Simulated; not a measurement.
Substrate model: Si(100) 2x1 dimer surface, one row of 4 dimers, 5 layers, bottom layer H-capped and fixed, every top atom capped by H; cell 7.7 x 15.3 Å; two neighbouring H replaced by OH; about 5 Å thick over the host's atoms, 24 atoms held; the lower dihydride is canted and the layers over it are shifted sideways by a few tenths of an Å, alike in all states. All values below come from PBE-D3(BJ) (plane waves to 420 eV, PAW). k mesh 2 x 1 x 1. The slab states were run without spin polarisation. No spin-orbit coupling. A thicker slab, a larger cell or a denser mesh can move such energies by a tenth of an eV or more. Barriers come from a climbing-image nudged elastic band between relaxed ends, or a saddle search from its top (force threshold 0.05 eV/Å), without zero-point or thermal terms. The saddle order is not shown. The ends were relaxed from one prepared geometry each.

Step: the surface fragment of TMI exchanges a second ligand with a neighbouring O-H group. It starts from the surface left by an earlier step (TMI exchanges a ligand with a surface O-H group and alkane forms), after CH4 has left. Bonds to break: O(64)-H(65), In(a0)-C(a9). Bonds to form or keep: O(64)-In(a0), H(65)-C(a9).

Relaxed start, atoms near the reaction:

| atom | x (Å) | y (Å) | z (Å) |
|---|---|---|---|
| Si(1) | 1.681 | 4.482 | 7.598 |
| Si(5) | 1.045 | 6.393 | 6.378 |
| H(30) | 1.148 | 4.463 | 9.003 |
| H(31) | -3.057 | 4.459 | 9.003 |
| Si(32) | 1.696 | 8.312 | 7.572 |
| Si(34) | 4.129 | 8.310 | 7.687 |
| Si(36) | 1.042 | 10.229 | 6.384 |
| H(60) | 1.148 | 12.133 | 9.005 |
| O(62) | -3.031 | 8.285 | 9.227 |
| O(64) | 1.052 | 8.293 | 9.173 |
| H(65) | 1.767 | 8.256 | 9.833 |
| In(a0) | -1.243 | 8.301 | 10.365 |
| C(a5) | -0.988 | 10.380 | 10.838 |
| H(a6) | -1.894 | 10.760 | 11.324 |
| H(a7) | -0.121 | 10.543 | 11.488 |
| H(a8) | -0.838 | 10.918 | 9.896 |
| C(a9) | -0.982 | 6.233 | 10.878 |
| H(a10) | -0.129 | 6.086 | 11.550 |
| H(a11) | -1.896 | 5.854 | 11.349 |
| H(a12) | -0.808 | 5.681 | 9.948 |

Q: Is there a barrier, and what are it and the reaction energy?

A: Barrier 0.98 eV forward and 1.12 eV back, reaction energy -0.14 eV (the top comes from a saddle search started at the highest image of an unfinished band).

Q: How long are the bonds that change, at the top of the path?

A: 
```tsv
pair	start (Å)	top (Å)	end (Å)
O(64)-H(65)	0.97	1.25	2.64
O(64)-In(a0)	2.59	2.24	2.04
H(65)-C(a9)	3.57	1.42	1.10
In(a0)-C(a9)	2.15	2.38	3.15
```

Here TMI is trimethylindium.
